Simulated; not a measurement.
## fcc Al (1 1 1) on corundum (0 0 1), half a monolayer of O at both interfaces (film strained to the substrate, started from cuts of the bulks and a machine-learned relaxation)

A periodic stack without vacuum, fcc Al (1 1 1) on corundum (0 0 1), half a monolayer of O at both interfaces (film strained to the substrate, started from cuts of the bulks and a machine-learned relaxation): substrate slab Al24O36, film Al24O2, surface cells [[-1, 1], [-1, -1]] and [[-3, 3], [-1, -1]], film strained by -2.9 and -2.9 %, outermost planes Al/Al and Al/Al as cut, which need not be the usual terminations and can put a slab off its formula.

The start was prepared with a machine-learned potential, and the result is one local minimum, with the in-plane cell held and forces under 0.04 eV/Å; the film can end far from its bulk form.

Calculation: PBE (plane waves to 420 eV, PAW). Scalar-relativistic, without spin–orbit coupling; the runs are not spin-polarised; PBE gaps are too small against experiment. Its k-point mesh 3×6×1, Fermi–Dirac width 0.05 eV.

The interface area is 40.1 Å² and the period is 24.92 Å. Each interface holds one added O atom per cell, half the number of Al atoms in the oxide's outermost plane. The height differences between the outermost atoms of oxide and film are 1.88 and 0.54 Å at the two interfaces. The first is measured to the added O atom, the second to a single Al atom that has left the film's last layer and bonds to oxygen of the oxide, so neither is the spacing between whole metal and oxide planes. The Al–O contacts across the interfaces within 1.22 times the sum of covalent radii comes out as 5, mean 1.85 Å and the Al–Al contacts across the interfaces within 1.22 times the sum of covalent radii comes out as 3, mean 2.84 Å.

```yaml
crystal:
  lattice:
    - [8.32888, -0.00020, 0.04443]
    - [-0.00012, 4.80855, 0.04404]
    - [1.52654, 2.24096, 24.95185]
  atoms:
    - { symbol: Al, position: [0.48873, 0.58371, 0.10002] }
    - { symbol: Al, position: [0.98702, 0.08624, 0.11313] }
    - { symbol: Al, position: [0.35818, 0.11462, 0.02623] }
    - { symbol: Al, position: [0.81680, 0.60657, 0.02957] }
    - { symbol: Al, position: [0.65633, 0.08395, 0.09153] }
    - { symbol: Al, position: [0.16151, 0.59107, 0.08747] }
    - { symbol: Al, position: [0.31033, 0.04802, 0.17571] }
    - { symbol: Al, position: [0.80449, 0.54604, 0.17740] }
    - { symbol: O, position: [0.15898, 0.25641, 0.05092] }
    - { symbol: O, position: [0.65419, 0.77731, 0.05599] }
    - { symbol: O, position: [0.51184, 0.29060, 0.05391] }
    - { symbol: O, position: [0.00129, 0.77942, 0.04446] }
    - { symbol: O, position: [0.49459, 0.90570, 0.14170] }
    - { symbol: O, position: [0.99343, 0.42159, 0.13885] }
    - { symbol: O, position: [0.80491, 0.90981, 0.14137] }
    - { symbol: O, position: [0.30058, 0.40965, 0.13898] }
    - { symbol: O, position: [0.65161, 0.37119, 0.13988] }
    - { symbol: O, position: [0.14640, 0.87201, 0.13998] }
    - { symbol: O, position: [0.85254, 0.24632, 0.05148] }
    - { symbol: O, position: [0.33645, 0.76141, 0.05302] }
    - { symbol: Al, position: [0.28592, 0.99173, 0.28427] }
    - { symbol: Al, position: [0.78590, 0.49120, 0.28503] }
    - { symbol: Al, position: [0.63453, 0.03640, 0.19708] }
    - { symbol: Al, position: [0.13870, 0.53768, 0.19618] }
    - { symbol: Al, position: [0.45618, 0.50279, 0.26415] }
    - { symbol: Al, position: [0.95693, 0.00111, 0.26421] }
    - { symbol: Al, position: [0.60554, 0.95636, 0.35213] }
    - { symbol: Al, position: [0.10595, 0.45733, 0.35185] }
    - { symbol: O, position: [0.44914, 0.17627, 0.22836] }
    - { symbol: O, position: [0.95058, 0.67289, 0.22817] }
    - { symbol: O, position: [0.29753, 0.71538, 0.22815] }
    - { symbol: O, position: [0.79797, 0.21306, 0.22817] }
    - { symbol: O, position: [0.29229, 0.32411, 0.31577] }
    - { symbol: O, position: [0.79269, 0.82426, 0.31608] }
    - { symbol: O, position: [0.59856, 0.31990, 0.31611] }
    - { symbol: O, position: [0.09897, 0.82106, 0.31577] }
    - { symbol: O, position: [0.44742, 0.78176, 0.31591] }
    - { symbol: O, position: [0.94765, 0.28115, 0.31596] }
    - { symbol: O, position: [0.14279, 0.17278, 0.22727] }
    - { symbol: O, position: [0.64417, 0.67230, 0.22882] }
    - { symbol: Al, position: [0.58497, 0.90246, 0.45708] }
    - { symbol: Al, position: [0.08461, 0.40319, 0.45668] }
    - { symbol: Al, position: [0.43520, 0.44601, 0.37189] }
    - { symbol: Al, position: [0.93501, 0.94711, 0.37196] }
    - { symbol: Al, position: [0.25331, 0.90749, 0.44625] }
    - { symbol: Al, position: [0.75380, 0.40903, 0.44652] }
    - { symbol: Al, position: [0.40699, 0.37575, 0.50983] }
    - { symbol: Al, position: [0.90834, 0.87598, 0.50921] }
    - { symbol: O, position: [0.74873, 0.08754, 0.40430] }
    - { symbol: O, position: [0.24948, 0.58660, 0.40403] }
    - { symbol: O, position: [0.59679, 0.62045, 0.40425] }
    - { symbol: O, position: [0.09729, 0.12115, 0.40408] }
    - { symbol: O, position: [0.08839, 0.71797, 0.49099] }
    - { symbol: O, position: [0.58720, 0.21701, 0.49218] }
    - { symbol: O, position: [0.40654, 0.73304, 0.49187] }
    - { symbol: O, position: [0.90654, 0.23462, 0.49144] }
    - { symbol: O, position: [0.23863, 0.20326, 0.49195] }
    - { symbol: O, position: [0.73932, 0.70400, 0.49155] }
    - { symbol: O, position: [0.43965, 0.08164, 0.40441] }
    - { symbol: O, position: [0.93997, 0.58242, 0.40388] }
    - { symbol: Al, position: [0.56043, 0.48686, 0.62443] }
    - { symbol: Al, position: [0.23386, 0.48742, 0.62308] }
    - { symbol: Al, position: [0.39821, 0.99011, 0.62192] }
    - { symbol: Al, position: [0.89883, 0.48085, 0.62707] }
    - { symbol: Al, position: [0.07398, 0.99655, 0.62158] }
    - { symbol: Al, position: [0.72317, 0.00066, 0.62547] }
    - { symbol: Al, position: [0.54032, 0.10924, 0.72287] }
    - { symbol: Al, position: [0.21358, 0.10876, 0.72048] }
    - { symbol: Al, position: [0.37646, 0.60633, 0.72141] }
    - { symbol: Al, position: [0.87734, 0.10234, 0.72185] }
    - { symbol: Al, position: [0.04632, 0.60838, 0.71984] }
    - { symbol: Al, position: [0.70943, 0.60884, 0.72069] }
    - { symbol: Al, position: [0.52654, 0.72255, 0.82177] }
    - { symbol: Al, position: [0.19329, 0.72742, 0.82047] }
    - { symbol: Al, position: [0.36155, 0.22170, 0.82233] }
    - { symbol: Al, position: [0.86285, 0.72731, 0.81805] }
    - { symbol: Al, position: [0.03021, 0.22840, 0.81926] }
    - { symbol: Al, position: [0.69502, 0.22970, 0.81746] }
    - { symbol: Al, position: [0.50059, 0.32072, 0.92002] }
    - { symbol: Al, position: [0.17742, 0.32239, 0.91375] }
    - { symbol: Al, position: [0.33872, 0.82599, 0.92207] }
    - { symbol: Al, position: [0.85443, 0.34517, 0.91367] }
    - { symbol: Al, position: [0.02099, 0.11959, 0.00476] }
    - { symbol: Al, position: [0.68346, 0.85936, 0.91503] }
    - { symbol: O, position: [0.90034, 0.84008, 0.58535] }
    - { symbol: O, position: [0.80249, 0.62260, 0.95864] }
```
